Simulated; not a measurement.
Input:

```yaml
crystal:
  lattice:
    - [0.00000, 2.43806, 2.45025]
    - [2.43806, 0.00000, 2.45025]
    - [2.43806, 2.43806, 0.00000]
  atoms:
    - { symbol: Be, position: [0.00000, 0.00000, 0.00000] }
    - { symbol: S, position: [0.25000, 0.25000, 0.25000] }
```

No spin polarisation.

The values are results of plane-wave PAW DFT at the PBE level (unnamed code 420 eV), scalar-relativistic without spin-orbit coupling, not measurements. k-mesh 12×12×12 (Γ-centred); smearing 0.05 eV (Fermi–Dirac).

Question: Predict the stress and gap character.

Answer: The stress (xx, yy, zz, yz, xz, xy; compression positive) comes out as (-0.30, -0.30, -0.78, 0.00, 0.00, 0.00) GPa and the gap character comes out as indirect, Γ → X.

The cells carry an imposed strain or load. No phonon test of stability was made. The cell was made from BeS in the zinc blende structure (space group F-43m, No. 216) by this change: uniaxial strain ε_zz = +0.50 %.
